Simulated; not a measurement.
Functionals compared on CH3 on monolayer 1H MoS2, one in a 3x3 cell, started at the site 'top S', in the program (plane waves, PAW). The structure was relaxed with PBE; the other rows are single points on it, each with its references at the same level. Cutoff 420 eV (500 eV for r2SCAN). The points keep PBE's geometry, so the relaxation of a polaron and the settling of charge on one site are left out.

Host crystal: monolayer 1H MoS2, with a band gap (PBE, scalar-relativistic without spin-orbit coupling).

Model: 31-atom slab, 2x2x1 mesh, Fermi-Dirac 0.01 eV, dipole correction, 1 atoms held, the rest relaxed; no symmetry held; spin-polarised, no spin-orbit, no U, no dispersion correction. The starting moment vanished. The cell has an odd number of electrons, and its zero moment comes from filling more bands at some k-points than at others, so the moment, and with it the adsorption energies, may change on a denser mesh. At the end it is bonded to S. In PBE it is, or lies within 0.03 eV of, the lowest of the starts that converged. These notes are the PBE run's. RPBE: The program's check for a lower electronic state was not made. r2SCAN: The program's check for a lower electronic state was not made. Adsorption energies are against CH4(g) − ½ H2(g). A negative adsorption energy means that the adsorbate is more stable on the surface than in its reference.

```
functional  adsorption energy (eV)  magnetic moment of the cell (μB)  rough cost of the single point
----------  ----------------------  --------------------------------  ------------------------------
PBE                           2.22                              0.00                               –
RPBE                          2.47                              0.00   around 5 core-minutes (rough)
r2SCAN                           …                              0.00         roughly 17 core-minutes
```

**Question.** Complete the blanks.

**Answer.** 
- r2SCAN, adsorption energy (eV): 2.10

The program is a code for electronic structure.
